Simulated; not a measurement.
Functionals compared on Cl on the 1x1 (100) surface of rock-salt MgO (cut with top plane Mg + O), one in a 2x2 cell, started at the site 'bridge Mg-O (span 2.1 Å)', in the program (plane waves, PAW). The structure was relaxed with PBE; the other rows are single points on it, each with its references at the same level. Cutoff 420 eV (500 eV for r2SCAN). The points keep PBE's geometry, so the relaxation of a polaron and the settling of charge on one site are left out.

Set-up: 33 atoms, 6.4 Å thick at the start under the adsorbate (thin: gaps and levels are the slab's own); mesh 3x3x1; 0.01 eV smearing; dipole correction on; 16 atoms held, the rest relaxed; symmetry of the start imposed; spin-polarised, ending with about 1.0 μB a cell; orders that need a larger cell were not tried, no spin-orbit, no U, no dispersion correction. At the end it is bonded to Mg. In PBE it is, or lies within 0.03 eV of, the lowest of the starts that converged. These notes are the PBE run's. RPBE: The program's check for a lower electronic state was not made. r2SCAN: The program's check for a lower electronic state was not made. Adsorption energies are against ½ Cl2(g). A negative adsorption energy means that the adsorbate is more stable on the surface than in its reference.

```csv
functional,adsorption energy (eV),magnetic moment of the cell (μB),rough cost of the single point
PBE,0.16,1.00,–
RPBE,0.22,1.00,about 3 core-minutes (a rough figure)
r2SCAN,…,1.00,roughly 5 core-minutes
```

**Question.** Fill in the missing entries.

**Answer.** 
- r2SCAN, adsorption energy (eV): -0.03

The program is a quantum-chemistry and plane-wave code.
